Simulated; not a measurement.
## Be2C at 1720 K

System: Be2C (antifluorite type), cell Be64C32, begun in the crystal structure [in the run: it stayed crystalline; mean temperature 1758 K (target 1720 K); density 2.27 g/cm³, volume +8 % from the start crystal's; mean pressure 1.2 GPa against a target of 0].

Method: PBE (plane waves, PAW).

```yaml
number_of_atoms: 96
time_step: 1.0 fs; target pressure 0 GPa
sampled_time: 5.0 ps (NVE); in preparation the cell's shape was held
plane_wave_cutoff: 420 eV
k-points: Γ only
Fermi-Dirac width: 0.148 eV
spin: not polarised; no spin-orbit coupling
```

```json
{
 "mean_temperature": "1758 ± 1 K",
 "mean_pressure": "1.23 ± 0.04 GPa",
 "volume_per_atom": "7.3 Å³",
 "density": "2.27 g/cm³",
 "first peak of g(Be-Be)": "2.19 Å, height 2.5",
 "first minimum of g(Be-Be)": "near 2.7 Å",
 "first peak of g(Be-C)": "1.85 Å, height 4.7",
 "first minimum of g(Be-C)": "near 2.9 Å (within a stretch where g is nil)",
 "first peak of g(C-C)": "3.12 Å, height 5.4",
 "coordination of Be (bonds up to Be-Be 2.66, Be-C 2.86 Å)": "10.08 (10-fold 81 %, 11-fold 12 %, 9-fold 6 %)",
 "coordination of C (bonds up to Be-C 2.86 Å)": "8.00 (8-fold 100 %)",
 "Be-Be-C angle": "mean 90°, spread 36°, most frequent near 52°",
 "C-Be-C angle": "mean 109°, spread 9°, most frequent near 110°",
 "Be-Be-Be angle": "mean 105°, spread 32°, most frequent near 88°",
 "Be-C-Be angle": "mean 101°, spread 34°, most frequent near 70°",
 "state": "no diffusion is seen within 5.0 ps, and the crystal keeps its order",
 "mean-square displacement of Be (plateau over lags of 0.7 to 3.0 ps)": "0.16 Å²",
 "mean-square displacement of C (plateau over lags of 0.7 to 3.0 ps)": "0.085 Å²",
 "mean vibrational (phonon) frequency": "16.8 THz",
 "list of vibrational (phonon) peaks (above a quarter of the tallest; of peaks within two resolution widths the taller alone)": "7.5, 8.9, 11.5, 12.8, 15.5, 18.2, 19.5, 22.6 THz (resolution 0.5 THz)"
}
```

Preparation at the same level, by Langevin dynamics: warm 0.04 ps from 3440 K down to 1720 K; settle 1.50 ps at 1720 K, volume free; hold 0.25 ps at 1720 K. The cell wasn't fully relaxed to the target pressure: the run's mean is 1.2 GPa. A crystal that survives a few picoseconds in a small periodic cell needn't be the stable phase at this temperature. On the run's last frame a denser k-mesh moved the forces by 0.070 eV/Å rms, the static pressure by -0.54 GPa and the free energy by -33 meV/atom, which is about how far such values are converged. Warnings of the run: stress scf threshold loose, symmetry auto disabled.

The cell is small and the run short, so the averages carry size and sampling errors.
